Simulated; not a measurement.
Time series of an NVE run of CoSi (B20 type), cell Co32Si32, started from the crystal, held near 10 GPa [in the run: it stayed crystalline; density 6.86 g/cm³, volume -4 % from the start crystal's]. Calculation: PBE (plane waves, PAW). Free energies are counted from the first row's. On the run's last frame a denser k-mesh moved the forces by 0.018 eV/Å rms, the static pressure by -0.02 GPa and the free energy by -1 meV/atom, which is about how far such values are converged.

| t (fs) | F − F0 (eV) | E_kin (eV) | P (GPa) |
|---|---|---|---|
| 0.0 | 0.000 | 2.149 | 9.98 |
| 42.0 | -0.099 | 2.248 | 9.52 |
| 84.0 | -0.233 | 2.381 | 9.88 |
| 126.0 | -0.248 | 2.397 | 9.95 |
| 168.0 | 0.065 | 2.084 | 9.73 |
| 210.0 | -0.522 | 2.670 | 9.46 |
| 252.0 | 0.171 | 1.978 | 10.14 |
| 294.0 | -0.248 | 2.397 | 10.04 |
| 336.0 | -0.289 | 2.437 | 9.53 |
| 378.0 | -0.461 | 2.608 | 9.55 |
| 420.0 | -0.384 | 2.531 | 9.74 |
| 462.0 | -0.136 | 2.285 | 9.93 |
| 504.0 | -0.047 | 2.197 | 9.57 |
| 546.0 | 0.029 | 2.120 | 9.99 |
| 588.0 | 0.100 | 2.049 | 10.04 |
| 630.0 | -0.142 | 2.291 | 9.93 |
| 672.0 | -0.339 | 2.487 | 9.48 |
| 714.0 | -0.103 | 2.252 | 9.84 |
| 756.0 | -0.298 | 2.446 | 9.88 |
| 798.0 | -0.080 | 2.228 | 9.81 |
| 840.0 | -0.080 | 2.229 | 9.56 |
| 882.0 | -0.103 | 2.252 | 9.87 |
| 924.0 | -0.104 | 2.252 | 9.96 |
| 966.0 | -0.239 | 2.387 | 9.71 |
| 1008.0 | -0.409 | 2.556 | 9.55 |
| 1050.0 | -0.089 | 2.237 | 9.86 |
| 1092.0 | -0.424 | 2.572 | 9.74 |
| 1134.0 | -0.231 | 2.378 | 9.62 |
| 1176.0 | -0.248 | 2.396 | 9.66 |
| 1218.0 | 0.111 | 2.038 | 10.04 |
| 1260.0 | -0.106 | 2.254 | 9.95 |
| 1302.0 | -0.041 | 2.190 | 9.76 |
| 1344.0 | -0.041 | 2.190 | 9.83 |
| 1386.0 | -0.107 | 2.254 | 9.94 |
| 1428.0 | -0.607 | 2.753 | 9.63 |
| 1470.0 | -0.314 | 2.461 | 9.47 |
| 1512.0 | -0.218 | 2.365 | 9.65 |
| 1554.0 | -0.328 | 2.475 | 9.83 |
| 1596.0 | -0.271 | 2.419 | 9.72 |
| 1638.0 | -0.142 | 2.291 | 9.67 |
| 1680.0 | -0.156 | 2.304 | 9.89 |
| 1722.0 | 0.064 | 2.085 | 10.15 |
| 1764.0 | -0.492 | 2.639 | 9.47 |
| 1806.0 | -0.042 | 2.190 | 9.70 |
| 1848.0 | -0.283 | 2.430 | 9.85 |
| 1890.0 | -0.141 | 2.290 | 9.99 |
| 1932.0 | 0.031 | 2.118 | 9.77 |
| 1974.0 | -0.211 | 2.359 | 9.63 |
| 2016.0 | -0.184 | 2.332 | 9.79 |
| 2058.0 | -0.291 | 2.438 | 9.81 |
| 2100.0 | -0.499 | 2.646 | 9.54 |
| 2142.0 | 0.044 | 2.104 | 9.76 |
| 2184.0 | -0.274 | 2.422 | 9.92 |
| 2226.0 | -0.344 | 2.492 | 9.68 |
| 2268.0 | 0.016 | 2.132 | 9.76 |
| 2310.0 | -0.569 | 2.716 | 9.47 |
| 2352.0 | -0.004 | 2.152 | 9.96 |
| 2394.0 | -0.401 | 2.548 | 9.57 |
| 2436.0 | -0.323 | 2.471 | 9.59 |
| 2478.0 | -0.022 | 2.170 | 9.74 |
| 2520.0 | -0.322 | 2.469 | 9.99 |
| 2562.0 | -0.401 | 2.547 | 9.53 |
| 2604.0 | -0.114 | 2.262 | 9.70 |
| 2646.0 | -0.542 | 2.689 | 9.63 |
| 2688.0 | 0.092 | 2.056 | 10.13 |
| 2730.0 | -0.644 | 2.790 | 9.47 |
| 2772.0 | -0.357 | 2.503 | 9.51 |
| 2814.0 | -0.079 | 2.226 | 9.93 |

Problem. Estimate the mean temperature and pressure of the run and judge its energy conservation.

Solution. With 3N − 3 = 189 degrees of freedom, T = 2⟨E_kin⟩/((3N − 3)k_B) = 292 K over all steps; mean pressure 9.75 GPa; F + E_kin drifts by 0.00 meV/atom per ps, negligible against the kinetic energy of 37 meV/atom.
